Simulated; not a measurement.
# Do energy and pressure agree? Two volumes of Tl (P-3m1, 2 atoms in the cell)

```xyz
2
Lattice="1.7248 -2.9875 0.0000 1.7248 2.9875 0.0000 0.0000 0.0000 5.5034" Properties=species:S:1:pos:R:3 pbc="T T T"
Tl     1.7248     0.9958     1.4259
Tl     1.7248    -0.9958     4.1276
```

Method: PBE (plane waves, PAW).

Settings: basis.ecutwfc = 74.2 Ry; kpoints.mp_grid.grid = 11 11 6; hamiltonian.xc = pbe; hamiltonian.pseudopotentials = {kind: paw} (the program's default PAW files); scf.occupations.method = gaussian; scf.occupations.width = 0.0073 Ry. This cutoff ends a ladder whose last two steps agree within 1 meV/atom.

The second cell is the first with its lattice scaled by 0.98, at the same fractional positions.

The starting cell has typed, rounded lattice constants, without a prior relaxation at this level. Its lattice was rescaled by up to half a per cent. One atom was moved a little off its site on purpose. The program's pressure includes its estimate of the finite-basis (Pulay) stress.

| cell | volume (Å³/atom) | pressure (GPa) | F less the first cell's (meV/atom) |
|---|---|---|---|
| first | 28.3581 | 3.57 | 0.00 |
| second | 26.6904 | 6.68 | ? |

Estimate the energy of the second cell from the pressures, and the bulk modulus between the two volumes.

With P = −dF/dV, the trapezoid gives ΔF ≈ −(P₁ + P₂)/2 · ΔV = −(5.125 GPa) · (-1.6677 Å³) = 53.35 meV/atom (1 eV/Å³ = 160.22 GPa). The modulus at fixed fractional positions is B = −ΔP/Δln V = 51 GPa, a mean over the interval; zero pressure lies outside it, so this is not the modulus at equilibrium. P(V) is curved, so the trapezoid lies high by about |ΔV|³·B·(1 + B′)/(12·V̄²) = 0.82 meV/atom for an assumed B′ = 4, which leaves 52.53 meV/atom. The runs gave 52.45 meV/atom, a miss of 0.08 meV/atom. Cases were kept where this miss is small, so the page shows the method and is no test of it.

Left out of this page: 15 runs of the series outside the window shown, repeating another row's setting, or not comparable.

Keys are those of the program.
